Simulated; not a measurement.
Unnamed-code run on the (001) slab of SnGe3 (cut from a parent of space group no. 139; 8 atoms in the cell): self-consistent single point.

Computed with LDA (PW92) with spin-orbit coupling, PAW files made with PBE (plane waves; the unnamed code).

```
CELL_PARAMETERS angstrom
      4.36400     0.00000     0.00000
      0.00000     4.36400     0.00000
      0.00000     0.00000    22.67450
ATOMIC_POSITIONS crystal
  Sn 0.00000 0.00000 0.64718
  Sn 0.50000 0.50000 0.45094
  Ge 0.00000 0.50000 0.35282
  Ge 0.50000 0.00000 0.35282
  Ge 0.50000 0.50000 0.64718
  Ge 0.50000 0.00000 0.54906
  Ge 0.00000 0.50000 0.54906
  Ge 0.00000 0.00000 0.45094
```

Reference input (self-consistent single point, DFT, LDA (PW92), plane waves, PAW files made with PBE): kpoints.mp_grid.grid = 7 7 1; hamiltonian.xc = lda; hamiltonian.pseudopotentials = {kind: paw} (the program's default PAW files); scf.occupations.method = methfessel_paxton; scf.occupations.width = 0.1 eV. This run's input differs from it in these lines:

Unnamed-code input:
```diff
@@ -19,3 +19,6 @@
   xc: lda
-  pseudopotentials: { paw: { folder: ./paw }, kind: paw }
+  pseudopotentials: { paw: { folder: ./paw }, kind: paw_fr }
+magnetization:
+  noncollinear: true
+  spin_orbit: true
 scf:
```

Log, with long lists cut:

```
SCF iter   1: F=—  HF=-37054.572641 eV  |F-HF|=—  |Δ(HF+E_count)|=         —  Δρ=7.61e-3  dr2=1.78e0  dr2_m=0.00e0 (ungated)  ethr=1.50e-3  |M|=0.00e0 ∫|m|=0.00e0 μB  |m|>n=0.0e0 m-floor=0.0e0 τ_xc=0.0e0  β_m=1.00  ⟨swp⟩=1.6  Hψ=7974  notcnv=0
all-band conjugate gradients solve this SCF's bands
preconditioner: auto → LDOS
spin=Noncollinear: LDOS preconditioning applied to the charge; magnetization (m_x, m_y, m_z) channels mix plain (no charge-response kernel on spin).
   [... lines left out ...]
SCF iter   8: F=—  HF=-37054.279988 eV  |F-HF|=—  |Δ(HF+E_count)|=   6.80e-7  S|Δr|=    0.00e0  Δρ=6.02e-6  dr2=3.88e-7  dr2_m=0.00e0 (ungated)  ethr=5.81e-9  |M|=0.00e0 ∫|m|=0.00e0 μB  |m|>n=0.0e0 m-floor=0.0e0 τ_xc=0.0e0  β_m=0.80  ⟨swp⟩=2.0  [...]
SCF iter   9: F=-37054.279988 eV  HF=-37054.279988 eV  |F-HF|=5.21e-8  |Δ(HF+E_count)|=   1.27e-7  S|Δr|=    0.00e0  Δρ=1.80e-6  dr2=6.58e-8  dr2_m=0.00e0 (ungated)  ethr=8.93e-11  |M|=0.00e0 ∫|m|=0.00e0 μB  |m|>n=0.0e0 m-floor=0.0e0 τ_xc=0.0e0  [...]
SCF 1 converged in 9 iterations: F = -37054.279988 eV  dr2 = 6.58e-8
Stability not checked (fill_not_monotonic)
Magnetization: |M| = 0.0000 μB,  M = (+0.0000, +0.0000, +0.0000) μB
Absolute magnetization: 0.0000 μB (∫|m|)
  site 0: m = (+0.0000, +0.0000, +0.0000) μB, |m| = 0.0000 μB  (R = 1.27 Å)
  site 1: m = (+0.0000, +0.0000, +0.0000) μB, |m| = 0.0000 μB  (R = 1.27 Å)
  site 2: m = (+0.0000, +0.0000, +0.0000) μB, |m| = 0.0000 μB  (R = 1.27 Å)
  site 3: m = (+0.0000, +0.0000, +0.0000) μB, |m| = 0.0000 μB  (R = 1.27 Å)
  site 4: m = (+0.0000, +0.0000, +0.0000) μB, |m| = 0.0000 μB  (R = 1.27 Å)
   [... lines left out ...]
Free energy (F): -37054.279988 eV
Fermi energy:    1.467983 eV
   [... lines left out ...]
  atom   8  Ge     0.00000000     0.00000000    -0.55583286
--- Stress (GPa, compression-positive) ---
       -2.531933       0.000000      -0.000000
        0.000000      -2.531933       0.000000
       -0.000000       0.000000      -1.978017
  P = ⅓ Tr σ = -2.3473 GPa (-23.473 kbar)
  The stress holds the Pulay correction. Without it, at fixed plane waves, as pw.x and ABINIT print it: P = -2.3590 GPa
```

The run converged in 9 iterations. Against the reference run the largest force goes from 0.778 to 0.789 eV/Å.

The starting cell comes from a database of computed structures (which also holds hypothetical and non-ambient phases and stackings), without a prior relaxation at this level. The slab is cut from that crystal, and its faces are unrelaxed. The two faces of this cut differ, and no dipole correction was used.

Cost on one core of a shared machine: roughly 3 min.
